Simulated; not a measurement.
Cell of (MgS)6/(ZnSe)6 zinc blende (001) superlattice on Ge (MgS held in this type, which need not be the stable form), with its geometry taken from a PBE run:

```xyz
24
Lattice="4.0777 0.0000 0.0000 0.0000 4.0777 0.0000 0.0000 0.0000 33.8881" Properties=species:S:1:pos:R:3 pbc="T T T"
Mg     0.0000     0.0000     0.0907
S      2.0388     0.0000     1.4960
Mg     2.0388     2.0388     2.8998
S      0.0000     2.0388     4.2977
Mg     0.0000     0.0000     5.6991
S      2.0388     0.0000     7.0974
Mg     2.0388     2.0388     8.4989
S      0.0000     2.0388     9.8971
Mg     0.0000     0.0000    11.2986
S      2.0388     0.0000    12.6968
Mg     2.0388     2.0388    14.0967
S      0.0000     2.0388    15.4908
Zn     0.0000     0.0000    16.7644
Se     2.0388     0.0000    18.1853
Zn     2.0388     2.0388    19.6056
Se     0.0000     2.0388    21.0279
Zn     0.0000     0.0000    22.4521
Se     2.0388     0.0000    23.8740
Zn     2.0388     2.0388    25.2983
Se     0.0000     2.0388    26.7202
Zn     0.0000     0.0000    28.1445
Se     2.0388     0.0000    29.5657
Zn     2.0388     2.0388    30.9910
Se     0.0000     2.0388    32.4118
```

Calculation: HSE06 with spin-orbit coupling (plane waves to 420 eV, PAW).  Its k-point mesh 4×4×1, Fermi–Dirac width 0.01 eV. HSE06 ran on meshes of its own (4×4×1); its edges and gaps are taken over the mesh and over extra points off it, mostly where PBE has its edges.

Task: Give the plane-averaged electrostatic potential energy of an electron along the normal (the smooth PAW potential), about its mean over the cell.

Result: (z (Å), V (eV)): (0.000, -2.03); (0.424, -0.61); (0.706, 0.93); (1.130, -0.47); (1.553, -0.85); (1.836, -0.53); (2.259, 0.97); (2.683, -1.40); (2.965, -2.09); (3.389, 0.51); (3.812, -0.02); (4.236, -0.84); (4.518, -0.74); (4.942, 0.72); (5.366, -0.56); (5.648, -2.11); (6.072, -0.26); (6.495, 0.54); (6.778, -0.58); (7.201, -0.82); (7.625, 0.20); (7.907, 0.93); (8.331, -1.67); (8.754, -1.13); (9.037, 0.76); (9.460, -0.21); (9.884, -0.83); (10.308, -0.29); (10.590, 0.89); (11.014, -0.90); (11.437, -1.81); (11.720, 0.12); (12.143, 0.33); (12.567, -0.78); (12.849, -0.77); (13.273, 0.45); (13.696, -0.02); (13.979, -1.89); (14.402, -0.77); (14.826, 0.76); (15.108, -0.43); (15.532, -0.85); (15.956, -0.50); (16.238, -0.15); (16.662, -0.71); (17.085, -0.17); (17.509, 0.43); (17.791, 0.90); (18.215, 1.05); (18.638, 0.83); (18.921, 0.34); (19.344, -0.35); (19.768, -0.58); (20.050, 0.13); (20.474, 0.67); (20.898, 1.04); (21.180, 1.03); (21.604, 0.64); (22.027, 0.11); (22.310, -0.60); (22.733, -0.28); (23.157, 0.38); (23.439, 0.87); (23.863, 1.07); (24.287, 0.90); (24.710, 0.31); (24.993, -0.20); (25.416, -0.63); (25.840, 0.27); (26.122, 0.59); (26.546, 1.04); (26.969, 1.00); (27.252, 0.74); (27.675, 0.20); (28.099, -0.69); (28.381, -0.39); (28.805, 0.35); (29.229, 0.96); (29.511, 1.08); (29.935, 0.95); (30.358, 0.36); (30.782, -0.43); (31.064, -0.64); (31.488, 0.28); (31.911, 0.86); (32.194, 1.09); (32.617, 1.09); (33.041, 1.06); (33.323, 1.46); (33.747, -1.26)
